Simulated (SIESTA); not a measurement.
Worked example: relaxation of the atoms of H₄BrN (R3m, 6 atoms in the cell) in SIESTA.

Computed with LDA PW92, numerical atomic orbitals DZP, PseudoDojo LDA standard norm-conserving potentials (rewritten from UPF to PSML) in SIESTA 5.4.2.

The change in words: one atom moved by 0.15 angstrom; MD.TypeOfRun: default → FIRE; MD.Steps: default → 40; MD.MaxForceTol: default → 0.001 eV/Ang. Reference geometry:
```xyz
6
Lattice="4.0121 0.0000 0.0000 0.0000 4.0121 0.0000 0.0000 0.0000 4.0121" Properties=species:S:1:pos:R:3 pbc="T T T"
H      0.5986     0.5986     3.4135
H      0.5986     3.4135     0.5986
H      3.4135     3.4135     3.4135
H      3.4135     0.5986     0.5986
Br     2.0061     2.0061     2.0061
N      0.0000     0.0000     0.0000
```

Reference input (self-consistent single point, DFT, LDA PW92, numerical atomic orbitals DZP, PseudoDojo LDA standard norm-conserving potentials (rewritten from UPF to PSML)): XC.functional = LDA; XC.authors = PW92; potentials = PseudoDojo LDA standard; PAO.BasisSize = DZP; PAO.EnergyShift = 0.01 Ry; MeshCutoff = 350 Ry; kgrid.MonkhorstPack = 5 5 5; OccupationFunction = FD; ElectronicTemperature = 10 K; MaxSCFIterations = 150; SCF.Mixer.Method = Pulay; SCF.Mixer.Weight = 0.1. This run's input differs from it in these lines:

```diff
@@ -21,3 +21,3 @@
      0.598645441    3.413454559    0.598645441  1
-     3.413454559    3.413454559    3.413454559  1
+     3.500055738    3.500055738    3.500055738  1
      3.413454559    0.598645441    0.598645441  1
@@ -46,2 +46,5 @@
 Diag.ParallelOverK           true
+MD.TypeOfRun                 FIRE
+MD.Steps                     40
+MD.MaxForceTol               0.001 eV/Ang
 WriteForces                  true
```

Log, with long lists cut:

```
        iscf     Eharris(eV)        E_KS(eV)     FreeEng(eV)     dDmax    Ef(eV) dHmax(eV)
   scf:    1     -778.847249     -774.777315     -774.777315  1.947423 -4.376611  5.829526
   scf:    2     -775.478391     -775.143010     -775.143010  0.028423 -4.005468  4.416878
   scf:    3     -775.824590     -775.635449     -775.635449  0.086109 -2.860140  0.425479
   scf:    4     -775.643066     -775.642991     -775.642991  0.022140 -2.865683  0.309763
   scf:    5     -775.643087     -775.643040     -775.643040  0.000063 -2.864802  0.306128
   [... 2 lines left out ...]
   scf:    8     -775.645176     -775.645166     -775.645166  0.000840 -2.755326  0.005856
   scf:    9     -775.645167     -775.645167     -775.645167  0.000185 -2.757175  0.000511
   scf:   10     -775.645167     -775.645167     -775.645167  0.000022 -2.757227  0.000139
   scf:   11     -775.645167     -775.645167     -775.645167  0.000006 -2.757196  0.000088
SCF Convergence by DM+H criterion
max |DM_out - DM_in|         :     0.0000063020
max |H_out - H_in|      (eV) :     0.0000880965
SCF cycle converged after 11 iterations

Using DM_out to compute the final energy and forces

siesta: E_KS(eV) =             -775.6452

siesta: E_KS - E_eggbox =      -775.6452

siesta: Atomic forces (eV/Ang):
     1    0.679140    0.679140   -0.579243
   [... lines left out ...]
outcell: Cell volume (Ang**3)        :     64.5826
        iscf     Eharris(eV)        E_KS(eV)     FreeEng(eV)     dDmax    Ef(eV) dHmax(eV)
siesta: FreeEng =      -776.479834
   [... lines left out ...]
siesta:      1   -0.007479   -0.007479   -0.001621
siesta:      2   -0.007479   -0.001621   -0.007479
siesta:      3   -0.002094   -0.002094   -0.002094
siesta:      4   -0.001621   -0.007479   -0.007479
siesta:      5    0.015949    0.015949    0.015949
siesta:      6    0.000488    0.000488    0.000488
siesta: ----------------------------------------
siesta:    Tot   -0.002235   -0.002235   -0.002235

siesta: Stress tensor (static) (eV/Ang**3):
siesta:     0.027664    0.000075    0.000075
siesta:     0.000075    0.027664    0.000075
siesta:     0.000075    0.000075    0.027664

siesta: Cell volume =         64.582559 Ang**3

siesta: Pressure (static):
siesta:                Solid            Molecule  Units
siesta:          -0.00030130         -0.00030361  Ry/Bohr**3
siesta:          -0.02766426         -0.02787641  eV/Ang**3
siesta:         -44.32303459        -44.66292905  kBar
```

The relaxation ended unconverged. 

The starting cell comes from a database of computed structures (which also holds hypothetical and non-ambient phases and stackings), without a prior relaxation at this level. Its lattice was rescaled by up to half a per cent. For this run, on top of that: one atom moved by 0.15 angstrom. Values carry the incompleteness of an atom-centred basis.

Cost on one core of a shared machine: roughly 4 min.
